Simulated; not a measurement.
System: BaZrS3 (Pnma, No. 62; structure not from a measured cell). Method: r²SCAN+SOC (PAW).

Settings: plane-wave cutoff 560 eV, 6×4×6 k mesh (along the axes of the cell as run), Fermi–Dirac smearing 0.01 eV, PAW data made under PBE.

Cell (relaxed with PBEsol):

Space group Pnma (No. 62); a = 7.073 Å, b = 9.911 Å, c = 6.922 Å, α = β = γ = 90.00°

```json
[
 {"atom": "Ba", "site": "4c", "symmetry": ".m.", "x": "0.0543", "y": "0.2500", "z": "0.0123"},
 {"atom": "Zr", "site": "4b", "symmetry": "-1", "x": "0.0000", "y": "0.0000", "z": "0.5000"},
 {"atom": "S", "site": "4c", "symmetry": ".m.", "x": "0.0057", "y": "0.7500", "z": "0.4347"},
 {"atom": "S", "site": "8d", "symmetry": "1", "x": "0.2921", "y": "0.0343", "z": "0.2926"}
]
```

What does this level give for the band gap?


* **band gap**: 1.28 eV (direct)

Note: cell and atoms aren't relaxed at this level (largest force component 0.09 eV/Å, pressure 3.0 GPa).

The computed numbers hold no vibrational or temperature effects.
